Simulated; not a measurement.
# AlN, response to strain

Consider AlN in the zinc blende structure (space group F-43m, No. 216).

```xyz
2
Lattice="0.0000 2.1849 2.1849 2.1849 0.0000 2.1849 2.1849 2.1849 0.0000" Properties=species:S:1:pos:R:3 pbc="T T T"
Al     0.0000     0.0000     0.0000
N      1.0924     1.0924     1.0924
```

Cartesian axes are those of the cell as printed.

Strains are applied to the cell and any free atomic positions relax; under biaxial strain the out-of-plane vector relaxes too.

Level of theory: Kohn–Sham DFT with the r2SCAN functional, run with PAW and 500 eV plane waves, no spin-orbit coupling.

Candidates:
(a) biaxial strain −2.08 %, plane normal [111], relaxed out of plane
(b) biaxial strain −1.25 %, plane normal [111], relaxed out of plane
(c) biaxial strain −0.42 %, plane normal [111], relaxed out of plane
(d) biaxial strain −0.83 %, plane normal [111], relaxed out of plane

Q: Order them by out-of-plane strain, lowest first.

A: (c) biaxial strain −0.42 %, plane normal [111], relaxed out of plane (+0.14 %), (d) biaxial strain −0.83 %, plane normal [111], relaxed out of plane (+0.28 %), (b) biaxial strain −1.25 %, plane normal [111], relaxed out of plane (+0.43 %), (a) biaxial strain −2.08 %, plane normal [111], relaxed out of plane (+0.71 %)

Whether these cells are dynamically stable was not tested. This is not the structure that AlN has at room temperature and ambient pressure.
